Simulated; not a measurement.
Consider PbSe in the rock salt structure (space group Fm-3m, No. 225; a = 6.178 Å). Axes: x, y, z lie along the cube axes.

Computed with r2SCAN, spin-orbit coupling left out.

Before the change:

* **Valley order**: L along ⟨111⟩ 0.66 eV; a point along ⟨110⟩, about 0.6 Å⁻¹ from Γ 1.46 eV
* **Electron mass**: 0.19 mₑ along k, 0.14 mₑ across (at L)
* **Pressure**: 0.00 GPa

Now apply this change: biaxial strain +0.74 %, plane normal [001], relaxed out of plane (Cartesian); in-plane vectors clamped, the third vector and the atoms free.

**Question.** How does this affect the valley order?

**Answer.** The valley order (the lowest conduction-band minima on the path, energy above the VBM, named in the base's zone) becomes L along [1-1-1] 0.70 eV; a point along [1-10], about 0.6 Å⁻¹ from Γ 1.49 eV (base: L along ⟨111⟩ 0.66 eV; a point along ⟨110⟩, about 0.6 Å⁻¹ from Γ 1.46 eV).

**Question.** What does the calculation give for the electron mass after the change?

**Answer.** The electron mass changes from 0.19 mₑ along k, 0.14 mₑ across (at L) to 0.20 mₑ along k, 0.14 mₑ across (at L).

**Question.** Estimate the effect on the pressure.

**Answer.** The pressure (mean of the normal stresses, compression positive) goes from zero to -0.65 GPa.

Spin-orbit coupling, missing from the scalar runs, can matter with Pb. The levels and masses belong to the bands next to the band gap. Masses are band curvatures over ±0.01 Å⁻¹ around the edge. Along k means along the line from Γ to the band edge. No phonon test of stability was made.
